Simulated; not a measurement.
Reference: La (P6_3/mmc), PBEsol, rigid bands (plane waves, PAW, scalar-relativistic); axes and stresses refer to this cell.

```xyz
4
Lattice="3.6557 0.0000 0.0000 -1.8279 3.1659 0.0000 0.0000 0.0000 11.7503" Properties=species:S:1:pos:R:3 pbc="T T T"
La     0.0000     0.0000     0.0000
La     0.0000     0.0000     5.8752
La     0.0000     2.1106     2.9376
La     1.8279     1.0553     8.8127
```

root-mean-square Fermi velocity: 3.7 ×10⁵ m/s
density of states at the Fermi level per atom: 1.58 states/eV
Drude plasma energy: 4.1 eV

Q: Change: functional PBE, cell relaxed with it. What happens to root-mean-square Fermi velocity, density of states at the Fermi level per atom, Drude plasma energy?

A: root-mean-square Fermi velocity goes to 3.3 ×10⁵ m/s, a move of 9 % that is no larger than the two runs' mesh errors together; density of states at the Fermi level per atom goes to 1.82 states/eV, a move of 15 % that is no larger than the two runs' mesh errors together; Drude plasma energy goes to 3.8 eV, a move of 7 % that is no larger than the two runs' mesh errors together.

Q: Change: functional r2SCAN on the same cell. What happens to root-mean-square Fermi velocity, density of states at the Fermi level per atom, Drude plasma energy?

A: root-mean-square Fermi velocity goes to 4.0 ×10⁵ m/s, a move of 8 % that is no larger than the two runs' mesh errors together; density of states at the Fermi level per atom goes to 1.46 states/eV, a move of 8 % that is no larger than the two runs' mesh errors together; Drude plasma energy goes to 4.2 eV, a move of 3 % that is no larger than the two runs' mesh errors together.

Metals at this level; values at 300 K, both spins, means over directions. As a rough test of the mesh, the Fermi surface's area from every second k point differs by up to 13 %. Spin-orbit coupling is left out unless a row names it.
